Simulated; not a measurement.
## Te under a change: Te → Ru

Base system: Te (space group P3_121, No. 152; a = 4.3169 Å, c = 5.9554 Å; made of chains).

It is then changed as follows: every Te is replaced by Ru, then cell and atoms are relaxed.

Level of theory: plane-wave PAW DFT at the PBEsol level (unnamed code 420 eV), no spin-orbit coupling, earlier PAW set. Settings: 21×21×21 k-points, 0.05 eV Fermi–Dirac smearing, for the changed cell.

| quantity | base | changed | shift |
|---|---|---|---|
| volume per atom | 32.04 Å³ | 13.38 Å³ | -18.66 Å³ |
| density | 6.61 g/cm³ | 12.54 g/cm³ | +5.93 g/cm³ |
| shortest interatomic distance | 2.908 Å | 2.665 Å | -0.243 Å |
| band gap | 0.008 eV (nearly closed) | zero (metal) | – |

Cost of the whole job for the changed cell (relaxation, final SCF and bands): about 2.4 core-minutes (a rough figure).

With Te present, leaving out spin-orbit coupling can change the band edges. Stability against distortions was not tested. All final runs are without spin polarisation. Ru (to Fm-3m) left the parent's chain structure on relaxing and became face-centred cubic. No dispersion term is included in the PBEsol runs. This is not the structure that Ru has at room temperature and ambient pressure. The nearly closed gap of Te is a result of this level of theory: real trigonal Te is a semiconductor with a clear gap.
